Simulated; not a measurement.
A structure of MgI2 on InSe (MgI2 octahedral (1T); the planes next to the gap being Se below and I above; layers strained to one cell) off equilibrium:

```yaml
crystal:
  lattice:
    - [4.02908, 0.00000, 0.00000]
    - [-2.01454, 3.48929, 0.00000]
    - [0.00000, 0.00000, 29.88000]
  atoms:
    - { symbol: Se, position: [0.66667, 0.33333, 0.30120] }
    - { symbol: In, position: [0.33333, 0.66667, 0.34404] }
    - { symbol: In, position: [0.33333, 0.66667, 0.43842] }
    - { symbol: Se, position: [0.66667, 0.33333, 0.48126] }
    - { symbol: I, position: [0.33333, 0.66667, 0.58501] }
    - { symbol: Mg, position: [0.66667, 0.33333, 0.64190] }
    - { symbol: I, position: [0.00000, 0.00000, 0.69880] }
```

Method: PBE (plane waves to 420 eV, PAW). Spin–orbit coupling is left out. Its k-point mesh 9×9×1, Fermi–Dirac width 0.01 eV. A dipole correction is on.

Question: What forces act on the atoms (eV/Å, in the order given)?

Answer: 
```json
[
 {"atom": "Se1", "Fx": "0.000", "Fy": "0.000", "Fz": "-0.160"},
 {"atom": "In2", "Fx": "0.000", "Fy": "0.000", "Fz": "0.143"},
 {"atom": "In3", "Fx": "0.000", "Fy": "0.000", "Fz": "-0.216"},
 {"atom": "Se4", "Fx": "0.000", "Fy": "0.000", "Fz": "-0.020"},
 {"atom": "I5", "Fx": "0.000", "Fy": "0.000", "Fz": "0.047"},
 {"atom": "Mg6", "Fx": "0.000", "Fy": "0.000", "Fz": "0.024"},
 {"atom": "I7", "Fx": "0.000", "Fy": "0.000", "Fz": "0.183"}
]
```
